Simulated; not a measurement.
Consider this model of liquid or glassy (it is in mid-quench) Ta16O39. The frame is taken from the quench, at a set temperature of 1885 K (mean kinetic temperature of the ramp that ends there 1775 K), run with the CHGNet potential and a short-range wall. O atoms were pushed apart under 1.9 Å during the dynamics, to hinder bonds among them. The volume is set by the preparation, not predicted. It is a model cell: composition and starting density were chosen by hand, and all elements were melted together. Formal charges leave 2 electrons over. Levels lie close to the Fermi energy in this frame, and no moments were tried. The stretch lasted under a few ps.

```
CELL_PARAMETERS angstrom
      9.17257     0.00000     0.00000
      0.00000     9.17257     0.00000
      0.00000     0.00000     9.17257
ATOMIC_POSITIONS crystal
  Ta 0.90519 0.46449 0.79392
  Ta 0.43142 0.16531 0.63084
  Ta 0.61345 0.15116 0.23463
  Ta 0.30865 0.42230 0.13057
  Ta 0.28850 0.84566 0.61039
  Ta 0.31144 0.51690 0.74188
  Ta 0.87142 0.88796 0.12771
  Ta 0.03796 0.06483 0.45957
  Ta 0.19898 0.78195 0.00112
  Ta 0.14736 0.17668 0.90684
  Ta 0.65951 0.31058 0.90466
  Ta 0.49982 0.74653 0.27309
  Ta 0.68014 0.67902 0.64903
  Ta 0.09014 0.45578 0.45658
  Ta 0.80622 0.04032 0.73105
  Ta 0.76289 0.51850 0.22434
  O  0.21380 0.50370 0.28158
  O  0.94637 0.40859 0.60975
  O  0.73919 0.74623 0.15750
  O  0.12082 0.37454 0.80514
  O  0.70225 0.43711 0.74418
  O  0.33439 0.17997 0.84871
  O  0.87499 0.27552 0.88111
  O  0.86999 0.67761 0.75838
  O  0.13679 0.97467 0.99676
  O  0.52206 0.94237 0.27518
  O  0.18743 0.58972 0.57671
  O  0.63799 0.15166 0.04135
  O  0.28220 0.56027 0.96947
  O  0.06338 0.26461 0.40455
  O  0.72161 0.62261 0.45231
  O  0.29972 0.76714 0.18880
  O  0.56253 0.54665 0.23798
  O  0.42159 0.73036 0.47043
  O  0.25210 0.06267 0.52605
  O  0.80937 0.95339 0.93241
  O  0.72211 0.31368 0.25294
  O  0.78296 0.00631 0.26479
  O  0.01946 0.09865 0.75965
  O  0.77477 0.48613 0.01490
  O  0.53492 0.16507 0.45578
  O  0.21357 0.73568 0.77820
  O  0.01821 0.74141 0.03554
  O  0.66681 0.87955 0.68868
  O  0.42258 0.94201 0.71305
  O  0.16164 0.29124 0.11997
  O  0.09624 0.85311 0.47987
  O  0.48668 0.62808 0.72991
  O  0.46138 0.38456 0.91498
  O  0.94432 0.53640 0.31530
  O  0.38217 0.38047 0.60456
  O  0.61769 0.14189 0.74955
  O  0.86421 0.11002 0.56143
  O  0.03502 0.00680 0.26685
  O  0.42324 0.23976 0.20722
```

All values below come from PBE, scalar-relativistic without spin-orbit coupling (plane waves to 420 eV, PAW). Sampling: the zone centre alone; Fermi-Dirac width 0.1 eV; no spin polarisation. One k-point is coarse where levels lie close to the Fermi energy, as here: forces can move by some tenths of an eV/Å on a denser mesh.

**Question.** What static pressure (without the ions' kinetic part) does the frame have on this sampling and cutoff?

**Answer.** 27.0 kbar

**Question.** List the forces that the calculation returns.

**Answer.** 
```tsv
atom	Fx	Fy	Fz
Ta1	2.18	1.38	0.56
Ta2	0.79	-0.40	-2.40
Ta3	-3.66	-2.60	3.96
Ta4	2.52	-3.59	-0.24
Ta5	-2.64	-2.42	-4.61
Ta6	0.14	0.01	2.21
Ta7	1.52	3.93	-1.64
Ta8	2.83	-3.54	-2.78
Ta9	3.08	-0.61	-0.50
Ta10	-1.41	0.94	0.48
Ta11	-2.77	-0.19	0.98
Ta12	-3.04	1.48	2.51
Ta13	0.75	-1.41	-0.48
Ta14	-2.64	1.81	-2.96
Ta15	-2.38	-1.32	5.52
Ta16	1.34	-0.56	-0.38
O17	0.75	0.75	1.84
O18	0.14	0.55	-2.13
O19	-1.95	-2.29	1.03
O20	1.10	1.24	0.82
O21	-0.63	1.52	-1.80
O22	-1.17	-1.35	-1.05
O23	-0.17	-1.12	0.91
O24	-1.33	-1.11	-0.54
O25	1.15	1.96	-0.57
O26	0.42	0.14	-0.77
O27	0.94	-0.47	0.66
O28	0.18	-0.21	-3.14
O29	-0.86	1.28	0.22
O30	1.29	-0.78	0.08
O31	-1.00	1.25	1.52
O32	1.76	-0.21	-1.21
O33	-3.37	-0.30	-0.73
O34	0.03	1.43	-0.53
O35	1.26	0.34	1.73
O36	1.39	-0.34	2.16
O37	2.41	3.04	1.12
O38	-1.16	0.78	-0.54
O39	1.96	-1.31	0.49
O40	-0.05	-0.36	0.50
O41	-0.52	-0.27	2.18
O42	0.16	1.44	1.68
O43	-3.06	-2.20	1.53
O44	2.02	-0.79	-1.53
O45	-0.02	2.15	0.28
O46	-1.07	-1.28	-3.50
O47	0.82	1.09	2.77
O48	0.57	0.49	-0.22
O49	1.56	0.42	0.44
O50	1.32	-0.42	1.07
O51	-0.42	-2.17	0.52
O52	0.19	1.49	0.18
O53	-1.13	0.92	-4.37
O54	-0.25	-0.32	-0.67
O55	0.11	2.11	-0.68
```
(forces in eV/Å)
